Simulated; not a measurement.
A 32-atom cell of Cl on the Cu site in fcc Cu, charge 0, off equilibrium (a step of a relaxation). All values below come from PBE, PAW (plane waves to 420 eV). 6×6×6 shifted k-points, no spin polarisation. The relaxation began from host sites. No random moves were made, so the site's symmetry is held.

```
32
Lattice="7.260 0.000 0.000 0.000 7.260 0.000 0.000 0.000 7.260" Properties=species:S:1:pos:R:3 pbc="T T T"
Cl     0.000     0.000     0.000
Cu     0.000     1.833     1.833
Cu     1.833     0.000     1.833
Cu     1.833     1.833     0.000
Cu     0.000     0.000     3.630
Cu     0.000     1.833     5.428
Cu     1.833     0.000     5.428
Cu     1.817     1.817     3.630
Cu     0.000     3.630     0.000
Cu     0.000     5.428     1.833
Cu     1.817     3.630     1.817
Cu     1.833     5.428     0.000
Cu     0.000     3.630     3.630
Cu     0.000     5.428     5.428
Cu     1.817     3.630     5.442
Cu     1.817     5.442     3.630
Cu     3.630     0.000     0.000
Cu     3.630     1.817     1.817
Cu     5.428     0.000     1.833
Cu     5.428     1.833     0.000
Cu     3.630     0.000     3.630
Cu     3.630     1.817     5.442
Cu     5.428     0.000     5.428
Cu     5.442     1.817     3.630
Cu     3.630     3.630     0.000
Cu     3.630     5.442     1.817
Cu     5.442     3.630     1.817
Cu     5.428     5.428     0.000
Cu     3.630     3.630     3.630
Cu     3.630     5.442     5.442
Cu     5.442     3.630     5.442
Cu     5.442     5.442     3.630
```

**Question.** Which atoms (counted from 1) feel the largest forces, and how much energy is released by the end of this relaxation?

**Answer.** 
```tsv
atom	Fx	Fy	Fz	size (eV/Å)
Cu2	0.00	0.25	0.25	0.36
Cu3	0.25	0.00	0.25	0.36
Cu4	0.25	0.25	0.00	0.36
Cu6	0.00	0.25	-0.25	0.36
Cu7	0.25	0.00	-0.25	0.36
Cu14	0.00	-0.25	-0.25	0.36
Cu12	0.25	-0.25	0.00	0.36
Cu10	0.00	-0.25	0.25	0.36
Cu28	-0.25	-0.25	0.00	0.36
Cu23	-0.25	0.00	-0.25	0.36
Cu19	-0.25	0.00	0.25	0.36
Cu20	-0.25	0.25	0.00	0.36
```
Relaxation lowers the energy by 0.091 eV.
